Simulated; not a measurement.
Defect: interstitial Cu in rhombohedral GeTe, charge state +1. The step: several atoms move together, Cu the farthest; the atom moves 2.15 Å along (-0.26, -0.51, -0.10) of the unit cell; the moving atom starts with neighbours Ge at 2.44, Ge at 2.77, Ge at 3.01, Ge at 3.06; Te at 2.60, Te at 2.61, Te at 2.63 Å and ends with Ge at 2.40, Ge at 2.89, 2 Ge at 2.95; 3 Te at 2.58 Å. DFT values are from the program (plane-wave PAW, 420 eV unless said) in a cell of 54 host sites, spin-restricted, static, with no finite-size correction. The charge state is imposed; whether it is stable for some Fermi level was not computed. Sites that were not tried may lie lower. For the PBE band: the program found a first-order saddle point.

| Level | Forward barrier (eV) | Cost of the band or of the saddle's single point |
|---|---|---|
| CHGNet universal potential (has no charge state), its own band | 0.11 | - |
| PBE, one k-point at (0.125, 0.250, 0.250), band relaxed | 0.17 | roughly 2.3 core-hours |
| PBE, a 2×2×2 k-point mesh shifted by half a step along c, same geometries | 0.22 | around 12 core-minutes (rough) |
| r2SCAN at 500 eV, one k-point at (0.125, 0.250, 0.250), same geometries | 0.10 | around 5 core-minutes (rough) |

The program is a quantum-chemistry and plane-wave code.
